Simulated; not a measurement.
Computed paths: interstitial Na in rutile TiO2, charge state +1

System: interstitial Na in rutile TiO2 (charge state +1). Method: PBE, PAW (plane waves to 420 eV).

Cell of 72 host sites held at the relaxed PBE lattice; one k-point at (0.250, 0.250, 0.250); Fermi-Dirac width 0.01 eV, spin-restricted; finite-size errors left in. Energies are static. The charge state is imposed; whether it is stable for some Fermi level was not computed. Sites that were not tried may lie lower. At the lowest site run, Na has pushed a Ti atom far off its lattice site; on the route where several atoms move together, this Ti moves by 1.72 Å, back towards its lattice site.

Barriers: single points on a 2×2×2 k-point mesh shifted by half a step at the bands' geometries.

```
Route                                         Start site over the lowest site run (eV)  Hop (Å)  Forward barrier (eV)  Backward barrier (eV)                                       Neighbours at the start                                            Neighbours at the saddle                        Saddle order  Forward, on the band's own sampling (eV)
--------------------------------------------  ----------------------------------------  -------  --------------------  ---------------------  ------------------------------------------------------------  ------------------------------------------------------------------  ----------------------------------  ----------------------------------------
Na moves alone to another site                                                    0.13     1.30                  0.08                   0.08                       2 O at 2.00, 2 O at 2.17, 2 O at 2.25 Å                                                       4 O at 2.04 Å  not checked, on a symmetry element                                      0.07
Na moves alone to another site                                                    0.13     1.45                  0.08                   0.08                       2 O at 2.00, 2 O at 2.17, 2 O at 2.25 Å                                                       4 O at 2.04 Å  not checked, on a symmetry element                                      0.07
several atoms move together, Na the farthest                                      0.00     1.77                  0.86                   0.73  2 O at 2.05, O at 2.07, O at 2.35, 2 O at 2.48; Ti at 2.66 Å  O at 1.99, O at 2.06, O at 2.13, O at 2.14, O at 2.39, O at 2.42 Å                         not checked                                      0.89
```

Paths come from climbing-image nudged elastic band runs.  A band can be held on a symmetry element, so unchecked saddle points there may be too high.

The whole set of runs took about 2.9 core-hours (a rough figure).
